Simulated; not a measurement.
LaRh3B2: response to strain

The parent structure is LaRh₃B₂ (space group P6/mmm, No. 191; a = 5.442 Å, c = 3.124 Å). Axes: x lies along a and z along c of the hexagonal cell.

Strains are applied to the cell and any free atomic positions relax; under stress the whole cell relaxes.

Level of theory: PBEsol, no spin-orbit coupling.

Notes on the quantities. energy relative to the base: free energy F.

```json
[
 {"change": "base", "energy relative to the base": "0 meV/atom", "shortest interatomic distance": "2.215 Å", "space group": "P6/mmm (No. 191)"},
 {"change": "tensor shear ε_xy = +1.96 %", "energy relative to the base": "+8.9 meV/atom", "shortest interatomic distance": "2.197 Å", "space group": "P2/m (No. 10)"},
 {"change": "uniaxial stress, 5 GPa compression along z", "energy relative to the base": "+14 meV/atom", "shortest interatomic distance": "2.179 Å", "space group": "P6/mmm (No. 191)"},
 {"change": "uniaxial stress, 8 GPa tension along x", "energy relative to the base": "+18 meV/atom", "shortest interatomic distance": "2.182 Å", "space group": "Cmmm (No. 65)"}
]
```

Without a gap, meshes like the base's 10×10×15 leave anisotropic stresses uncertain by several tenths of a GPa, and small strain energies with them. Stability under load was not tested beyond the relaxation. All final runs are without spin polarisation.
